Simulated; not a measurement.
The starting structures come from a database of crystals and need not be the phases stable at ambient conditions.

**Evanescent states of CsAl(MoO4)2 (P-3m1, not sure to be the ambient phase, 12 atoms a cell, 19.0 Å³ an atom, -5 GPa at this level) along the normal of (111)**

The numbers are results of PBEsol (plane waves, PAW), not measurements.

The gap is the functional's own, uncorrected, and κ follows it; spin-orbit coupling is left out.

Energies count from the valence-band top; κ is the least over a 4×4 mesh across the current.

| E (eV) | κ (1/Å) | where |
|---|---|---|
| 0.09 | 0.206 | off Γ |
| 0.27 | 0.332 | off Γ |
| 0.45 | 0.405 | off Γ |
| 0.63 | 0.458 | off Γ |
| 0.81 | 0.498 | off Γ |
| 0.99 | (withheld) | off Γ |
| 1.17 | (withheld) | Γ |
| 1.35 | (withheld) | Γ |
| 1.53 | (withheld) | Γ |
| 1.71 | (withheld) | Γ |
| 1.89 | (withheld) | Γ |
| 2.07 | (withheld) | Γ |
| 2.25 | (withheld) | Γ |
| 2.43 | (withheld) | Γ |
| 2.61 | (withheld) | Γ |
| 2.79 | 0.465 | Γ |
| 2.97 | 0.438 | Γ |
| 3.15 | 0.403 | Γ |
| 3.33 | 0.351 | Γ |
| 3.51 | 0.265 | Γ |

Problem. Complete the blanks.

Solution. 
- 0.99, κ (1/Å): 0.532
- 1.17, κ (1/Å): 0.545
- 1.35, κ (1/Å): 0.546
- 1.53, κ (1/Å): 0.545
- 1.71, κ (1/Å): 0.541
- 1.89, κ (1/Å): 0.535
- 2.07, κ (1/Å): 0.527
- 2.25, κ (1/Å): 0.516
- 2.43, κ (1/Å): 0.502
- 2.61, κ (1/Å): 0.486
